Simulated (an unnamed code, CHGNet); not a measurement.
For cubic perovskite PbTiO3 (cubic high-temperature phase), the machine-learned potential CHGNet-r²SCAN (trained on r²SCAN data) gives:

| Item | Value |
|---|---|
| equilibrium lattice constant a | 3.945 Å |
| elastic constant C11 | 262 GPa |
| elastic constant C44 | 61.7 GPa |
| Voigt–Reuss–Hill shear modulus | 58.8 GPa |

Task: What does r²SCAN in the unnamed code (PAW) give for the same quantities?

Result: 
- lattice constant a: 3.935 Å (falls by 0.3 %)
- elastic constant C11: 319 GPa (grows by 22 %)
- elastic constant C44: 109 GPa (rises by 77 %)
- Voigt–Reuss–Hill shear modulus: 103 GPa (rises by 75 %)

For comparison: lattice constant a 3.93 Å (measured, 0 K, cubic phase extrapolated to 0 K; as tabulated in Bilc et al. (2008), arXiv:0805.0753).

Changes are worked out from the printed values.

Unless a cell is named, each level is at its own relaxed cell (CHGNet-r²SCAN 12.28, r²SCAN 12.19 Å³/atom).

Levels without +SOC leave out spin–orbit coupling, which shifts energies and cells of such heavy elements.

Caveats: the relaxation could not lower the start's symmetry, so the cell can be a saddle point above a distorted one (CHGNet-r²SCAN, r²SCAN). The unnamed code's density-functional and Hartree–Fock values are scalar-relativistic unless marked +SOC, with PAW data made under PBE.

The unnamed code is a quantum-chemistry and plane-wave program.
